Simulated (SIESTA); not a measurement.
**Short convergence ladders for Sn (diamond structure with one atom displaced, hence R-3m, 2 atoms in the cell)**

```xyz
2
Lattice="0.0000 3.2542 3.2542 3.2542 0.0000 3.2542 3.2542 3.2542 0.0000" Properties=species:S:1:pos:R:3 pbc="T T T"
Sn     0.0289     0.0289     0.0289
Sn     1.6271     1.6271     1.6271
```

Base method: GGA PBE, numerical atomic orbitals DZP, PseudoDojo PBE standard norm-conserving potentials (rewritten from UPF to PSML) (SIESTA 5.4.2).

Base settings: XC.functional = GGA; XC.authors = PBE; potentials = PseudoDojo PBE standard; PAO.BasisSize = DZP; PAO.EnergyShift = 0.01 Ry; MeshCutoff = 350 Ry; kgrid.MonkhorstPack = 3 3 3; OccupationFunction = FD; ElectronicTemperature = 232.09 K; MaxSCFIterations = 150.

**The setting MeshCutoff (real-space grid)**

The second cell is the first with its lattice scaled by 0.98.

The k-mesh stays at the base's, so the ladder's end is converged at best in this setting alone.

Only quantities that move along the ladder and can be compared are tabulated.

| MeshCutoff | free energy less the last step's (meV/atom) | energy of the compressed cell less the first (meV/atom) | pressure (GPa) |
|---|---|---|---|
| 158 Ry (176 Ry used) | -51.24 | 82.66 | 5.18 |
| 245 Ry (254 Ry used) | -17.94 | 79.38 | 4.92 |
| 298 Ry (313 Ry used) | -9.52 | 78.60 | 4.85 |
| 525 Ry (571 Ry used) | -0.89 | 77.70 | 4.78 |
| 700 Ry (705 Ry used) | 0.00 | 77.61 | 4.77 |

Coarsest MeshCutoff that holds the pressure within 0.1 GPa of the last step, with all finer ones: 298 Ry (313 Ry used); the step before is off by 0.15 GPa.

Coarsest MeshCutoff that holds the energy of the compressed cell less the first within 2 meV/atom of the last step, with all finer ones: 245 Ry (254 Ry used); the step before is off by 5.0 meV/atom.

Coarsest MeshCutoff that holds the free energy within 5 meV/atom of the last step, with all finer ones: 525 Ry (571 Ry used); the step before is off by 9.5 meV/atom.

The energy difference between the two cells stays within 1 meV/atom of the last step's from 298 Ry on, the total only from 525 Ry on: much of the error is common to both cells and cancels.

**The setting basis size**

Level: DFT, GGA PBE, numerical atomic orbitals (SZ to TZDP, by row), PseudoDojo PBE standard norm-conserving potentials (rewritten from UPF to PSML).

Moved along: PAO.BasisSize.

The second cell is the first with its lattice scaled by 0.98.

The k-mesh and MeshCutoff stay at the base's, so the ladder's end is converged at best in this setting alone.

The sets are ordered by size and need not be nested.

Only quantities that move along the ladder and can be compared are tabulated.

```tsv
basis (functions)	energy of the compressed cell less the first (meV/atom)	pressure (GPa)	largest difference of a force vector from the last step's (eV/Å)
SZ (18)	100.75	6.06	0.283
DZ (26)	50.34	2.65	0.058
SZP (28)	99.07	6.13	0.044
DZP (36)	77.90	4.79	0.054
TZP (44)	70.68	3.98	0.050
TZDP (54)	76.94	4.36	0.000
```

Coarsest basis (functions) that holds the forces within 0.02 eV/Å: not settled: the last two steps still differ by 0.050 eV/Å, over half the tolerance, so the ladder does not show it.

Coarsest basis (functions) that holds the pressure within 1 GPa of the last step, with all finer ones: DZP (36); the step before is off by 1.8 GPa.

Coarsest basis (functions) that holds the energy of the compressed cell less the first within 2 meV/atom: not settled: the last two steps still differ by 6.3 meV/atom, over half the tolerance, so the ladder does not show it.

On the base run: the starting cell has typed, rounded lattice constants, without a prior relaxation at this level. Its lattice was rescaled by up to half a per cent. One atom was moved a little off its site on purpose. Values carry the incompleteness of an atom-centred basis. In the base run, with a pressure of about 5 GPa the cell is away from its equilibrium volume at this level. Without a gap this mesh is coarse (it stands for a supercell whose shortest vector is 14 Å).
